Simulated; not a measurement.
Surface: Si(111) 1x1 surface, 6 top atoms, 3 bilayers, bottom bilayer H-capped and fixed, every top atom capped by H; cell 11.5 x 6.6 Å; two neighbouring H replaced by OH; about 7 Å thick over the host's atoms, 18 atoms held. Calculation: PBE-D3(BJ) (plane waves to 420 eV, PAW). Sampling: 1x2x1 k points. The slab states were run without spin polarisation. Results hold for this slab, coverage and mesh. Each barrier is the saddle point's height over the relaxed start (climbing-image NEB, finished by a saddle search where needed); no vibrational corrections are included. A partial Hessian shows a single imaginary mode at the top, within the atoms moved. The ends were relaxed from one prepared geometry each.

Step: TMB exchanges a ligand with a surface O-H group and alkane forms.

Start:

```
atom    x (Å)  y (Å)   z (Å)
------  -----  -----  ------
Si(16)  5.704  3.361   9.513
O(46)   5.528  3.440  11.186
H(47)   4.596  3.426  11.474
B(a0)   6.425  3.281  13.482
C(a1)   4.955  3.155  14.057
H(a2)   4.426  2.245  13.739
H(a3)   5.038  3.085  15.158
H(a4)   4.318  4.031  13.863
C(a5)   7.131  4.690  13.466
H(a6)   7.561  4.867  14.469
H(a7)   7.970  4.757  12.759
H(a8)   6.445  5.527  13.278
C(a9)   7.275  1.974  13.258
H(a10)  7.694  1.665  14.233
H(a11)  6.682  1.121  12.904
H(a12)  8.133  2.111  12.585
```

End:

```
atom    x (Å)  y (Å)   z (Å)
------  -----  -----  ------
Si(16)  5.754  3.379   9.525
O(46)   5.726  3.666  11.159
H(47)   2.249  1.873  13.825
B(a0)   5.474  3.216  12.431
C(a1)   1.694  0.984  13.505
H(a2)   2.218  0.499  12.674
H(a3)   1.621  0.283  14.343
H(a4)   0.679  1.262  13.193
C(a5)   5.028  4.299  13.485
H(a6)   5.218  4.011  14.527
H(a7)   5.465  5.287  13.291
H(a8)   3.934  4.419  13.378
C(a9)   5.644  1.695  12.802
H(a10)  4.862  1.346  13.491
H(a11)  5.684  1.016  11.942
H(a12)  6.596  1.579  13.350
```

Problem. Give the geometry at the top of the path.

Solution. 
```
atom    x (Å)  y (Å)  z (Å)
------  -----  -----  -----
Si(16)   5.74   3.37   9.55
O(46)    5.57   3.56  11.19
H(47)    4.79   3.20  12.04
B(a0)    6.10   3.37  12.75
C(a1)    4.51   2.88  13.37
H(a2)    4.11   1.88  13.12
H(a3)    4.92   2.80  14.38
H(a4)    3.68   3.60  13.42
C(a5)    6.49   4.80  13.31
H(a6)    6.71   4.77  14.38
H(a7)    7.40   5.17  12.81
H(a8)    5.71   5.56  13.15
C(a9)    7.12   2.16  12.87
H(a10)   7.44   2.01  13.91
H(a11)   6.71   1.20  12.52
H(a12)   8.03   2.36  12.28
```
It lies 0.87 eV over the start.

Here TMB is trimethylboron.
